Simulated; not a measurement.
The Bader charge of F in a series of structures.

Cell A: a slab of Ni (fcc, Fm-3m) cut along (111), 16 atoms, oblique cell of 4.98 × 2.49 Å (10.7 Å²), symmetry P2/m within 0.02 Å, 15.0 Å thick under 15 Å of vacuum, in-plane vectors held at the crystal's; planes from bottom to top: F | Ni2 × 7 | F; added, foreign or displaced atoms, above the top plane and below the bottom plane: two times F bound to 3 Ni at 1.96–2.06 Å; spin state with PBE: parallel moments, net moment 9.9 μB a cell, k-point mesh 11×21×1.
```
Ni7F
1.0
    4.97914     0.00000     0.00000
    1.24478     2.15603     0.00000
    0.00000     0.00000    30.20670
Ni F
14 2
Direct
  0.01387   0.98614   0.29751
  0.16660   0.33340   0.36406
  0.83300   0.66700   0.43287
  0.00000   0.00000   0.50000
  0.16700   0.33300   0.56713
  0.83340   0.66660   0.63594
  0.98613   0.01386   0.70249
  0.49886   0.00114   0.29988
  0.66791   0.33210   0.36640
  0.33182   0.66819   0.43247
  0.50000   0.00000   0.50000
  0.66818   0.33181   0.56753
  0.33209   0.66790   0.63360
  0.50114   0.99886   0.70012
  0.19478   0.30521   0.74787
  0.80522   0.69479   0.25213
```

Cell B: a slab of Ni (fcc, Fm-3m) cut along (111), 9 atoms, hexagonal cell of 2.49 Å (5.4 Å²), symmetry P-3m1 within 0.02 Å, 14.9 Å thick under 15 Å of vacuum, in-plane vectors held at the crystal's; planes from bottom to top: F | Ni × 7 | F; added, foreign or displaced atoms, above the top plane and below the bottom plane: two times F bound to 3 Ni at 1.98 Å; spin state with PBE: parallel moments, net moment 5.7 μB a cell, k-point mesh 21×21×1.
```
CELL_PARAMETERS angstrom
      2.48957     0.00000     0.00000
      1.24478     2.15603     0.00000
      0.00000     0.00000    30.20670
ATOMIC_POSITIONS crystal
  Ni 0.00000 0.00000 0.29812
  Ni 0.33333 0.33333 0.36500
  Ni 0.66667 0.66667 0.43266
  Ni 0.00000 0.00000 0.50000
  Ni 0.33333 0.33333 0.56734
  Ni 0.66667 0.66667 0.63500
  Ni 0.00000 0.00000 0.70188
  F  0.33333 0.33333 0.74700
  F  0.66667 0.66667 0.25300
```

Plane-wave PAW calculations with the program, its default PAW set, cutoff 420 eV. The structures are at rest with PBE, within the held lattices. Neutral cells; Fermi-Dirac smearing of at most 0.10 eV in the solids, energies taken to zero width. Cells are local rest points, mostly with their start's symmetry. The d electrons get no Hubbard U. Spin states are those reached from the starting moments, not proven ground states. No correction for cell size. A dispersion term ran beside these levels; it doesn't touch the electrons. Electrons of density maxima off the nuclei are shared among the atoms. Mean over the atoms, with the range where they differ; positive means electrons lost.

Q: Give the Bader charge of F (e) at the level PBE, cell by cell.

A: 
```csv
cell,PBE
A,-0.62
B,-0.56
```

With PBE the value of B exceeds that of A by 0.06 e.
